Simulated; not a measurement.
Migration barriers of dopant-vacancy pairs in metallic hosts: PBE bands (plane waves to 420 eV, PAW, climbing-image NEB) beside the CHGNet universal potential on its own band (it has no charge state). Forward barriers of single hops from the lowest site run, static nuclei, no finite-size correction. The rows are a random draw from the bands that converged and passed our checks of state and shape. Saddle orders were checked for a part of the study's bands only and are not shown. Vacancies start on their lattice site; split forms were not set up. Spin-orbit coupling is left out.

| Defect | Route | Hop (Å), direction in the unit cell | End over start, densest mesh run (eV) | Cell and PBE mesh | CHGNet k-points | PBE (eV) | CHGNet (eV) |
|---|---|---|---|---|---|---|---|
| Ti-vacancy pair (Ti on Ru, Ru vacant) in hcp Ru, charge 0 | Ti changes places with the vacancy (Ti-vacancy distance between ideal sites 2.66 Å throughout) | 2.43 along (-0.63, -0.32, 0.45) | 0.00 | 36 sites, 2×2×2 shifted along c | none | 0.85 | 0.28 |
| Sc-vacancy pair (Sc on Al, Al vacant) in fcc Al, charge 0 | a nearby Al jumps into the vacancy (Sc-vacancy distance between ideal sites 5.72 → 4.95 Å) | 2.76 along (0.49, 0.00, 0.48) | 0.14 | 32 sites, 4×4×4 shifted | none | 0.64 | [?] |
| Pt-vacancy pair (Pt on Mo, Mo vacant) in bcc Mo, charge 0 | Pt changes places with the vacancy (Pt-vacancy distance between ideal sites 2.74 Å throughout) | 2.27 along (0.42, 0.42, 0.41) | 0.00 | 36 sites, 2×2×3 shifted | none | 0.57 | 0.65 |
| Al-vacancy pair (Al on Ru, Ru vacant) in hcp Ru, charge 0 | Al changes places with the vacancy (Al-vacancy distance between ideal sites 2.66 Å throughout) | 2.51 along (-0.64, -0.32, 0.47) | 0.00 | 36 sites, 2×2×2 shifted along c | none | 0.76 | 0.42 |
| Mo-vacancy pair (Mo on W, W vacant) in bcc W, charge 0 | a nearby W jumps into the vacancy (Mo-vacancy distance between ideal sites 2.76 → 3.18 Å) | 2.70 along (0.49, 0.49, -0.49) | 0.07 | 36 sites, 2×2×3 shifted | none | 1.58 | 0.82 |
| Mo-vacancy pair (Mo on W, W vacant) in bcc W, charge 0 | Mo changes places with the vacancy (Mo-vacancy distance between ideal sites 2.76 Å throughout) | 2.70 along (0.49, 0.49, 0.48) | 0.00 | 36 sites, 2×2×3 shifted | none | 1.34 | [?] |
| Cu-vacancy pair (Cu on Al, Al vacant) in fcc Al, charge 0 | a nearby Al jumps into the vacancy (Cu-vacancy distance between ideal sites 2.86 → 5.72 Å) | 2.83 along (0.00, -0.50, -0.50) | 0.02 | 32 sites, 4×4×4 shifted | none | 0.59 | 0.22 |
| Ti-vacancy pair (Ti on Mo, Mo vacant) in bcc Mo, charge 0 | a nearby Mo jumps into the vacancy (Ti-vacancy distance between ideal sites 2.74 → 3.16 Å) | 2.72 along (0.50, 0.50, -0.49) | 0.36 | 36 sites, 2×2×3 shifted | none | 1.54 | 0.60 |

Problem. What belongs in the gaps?

Solution. 
- Sc-vacancy pair (Sc on Al, Al vacant) in fcc Al, charge 0, CHGNet (eV): 0.26
- Mo-vacancy pair (Mo on W, W vacant) in bcc W, charge 0, CHGNet (eV): 0.74
